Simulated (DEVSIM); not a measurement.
Device: TiN/SiON/p-InP capacitor, at 300 K.

```csv
layer (left to right),material,thickness (nm),Na (cm⁻³)
1,SiON,6.30,-
2,InP,590,1.1e18
```

Metal gate on the left, work function 4.7 eV. Fixed charge at the semiconductor interface -5.8e10 cm⁻² (in units of +e); no interface traps.

Constants are typed, rounded textbook-type inputs, not results; the design itself was drawn at random and stands for no fabricated device. Values at 300 K.

| parameter | SiON | InP |
|---|---|---|
| gap (eV) | 7 | 1.344 |
| affinity (eV) | 1.4 | 4.38 |
| permittivity | 5.5 | 12.5 |
| Nc (cm⁻³) | - | 5.7e17 |
| Nv (cm⁻³) | - | 1.1e19 |

Simulated with DEVSIM: 1D Poisson equation in equilibrium, Boltzmann statistics, complete ionisation; no quantum confinement or tunnelling. Metal contacts follow the ideal Schottky-Mott rule: no Fermi-level pinning, no interface dipoles.

The gate work function was swept, all else fixed.

| gate work function (eV) | flat-band voltage (V) |
|---|---|
| 4.4 | -1.25 |
| 4.55 | -1.10 |
| 4.7 | -0.95 |
| 4.85 | -0.80 |
| 5 | -0.65 |

From the first row to the last the flat-band voltage goes from -1.25 to -0.65.
